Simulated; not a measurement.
Defect: interstitial H in rhombohedral LaAlO3, charge state +1. Computed with PBE, PAW (plane waves to 420 eV).

Cell of 120 host sites held at the relaxed PBE lattice; the Γ point alone; Fermi-Dirac width 0.01 eV, spin-restricted; finite-size errors left in. Energies are static. Spin-orbit coupling is left out. The charge state is imposed; whether it is stable for some Fermi level was not computed. Sites that were not tried may lie lower.

Barriers: single points on a 2×2×2 k-point mesh shifted by half a step along c at the bands' geometries.

The step: one H atom jumps by itself; the atom moves 2.41 Å along (0.28, 0.47, 0.07) of the unit cell; the moving atom starts with neighbours Al at 1.98; O at 0.99, O at 1.69 Å and ends with Al at 1.98; O at 0.99, O at 1.69 Å.

Question: Give the migration barrier of this step at the level PBE, PAW.

Answer: 0.26 eV, the same both ways. At the saddle the moving atom has neighbours Al at 1.85; O at 1.18, O at 1.28 Å. The check of the saddle point's order was inconclusive.
